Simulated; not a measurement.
Base system: GaSe in the beta-GaS type structure (space group P6_3/mmc, No. 194; a = 3.705 Å, c = 15.508 Å; layered, stacked along the Cartesian z axis).

One thing is altered: the cell is scaled by 0.9829 in all directions; the atoms relax in the strained cell.

Levels (PAW, earlier PAW set): PBEsol-D3(BJ) (420 eV, spin-orbit coupling left out); r2SCAN (500 eV, spin-orbit coupling left out); HSE06 (420 eV, without spin-orbit coupling); PBEsol+SOC (420 eV, spin-orbit coupling included).

One geometry, relaxed with PBEsol-D3(BJ), under each level:

The valence-band top lists the three highest levels at Γ (Kramers pairs under SOC), from the VBM.

```csv
level,band gap,lowest conduction level above the VBM at special points,valence-band top at Γ,hole mass
PBEsol-D3(BJ),0.76 eV,M 0.76 eV; K 0.77 eV; L 1.15 eV; H 1.15 eV,"0.00, -1.13, -1.13 eV","0.080 mₑ along c, 2.7 mₑ across (at Γ)"
r2SCAN,___,___,–,–
HSE06,1.42 eV,M 1.57 eV; K 1.42 eV; L 1.90 eV; Γ 2.23 eV,–,–
PBEsol+SOC,0.73 eV,M 0.73 eV; K 0.74 eV; L 1.12 eV; H 1.11 eV,"0.00, -1.01, -1.15 eV","0.081 mₑ along c, 1.7 mₑ across (at Γ)"
```

Task: Give the withheld r2SCAN results.

Result: 
- r2SCAN, band gap: 1.09 eV
- r2SCAN, lowest conduction level above the VBM at special points: M 1.19 eV; K 1.09 eV; L 1.55 eV; H 1.47 eV

Single points use the geometry relaxed with PBEsol-D3(BJ). HSE06 was sampled on its mesh, a few special points and the semilocal edge points, so its gap is an upper bound. Differences between runs with and without spin-orbit coupling are approximate. Masses are band curvatures over ±0.01 Å⁻¹ around the edge. No phonon test of stability was made.
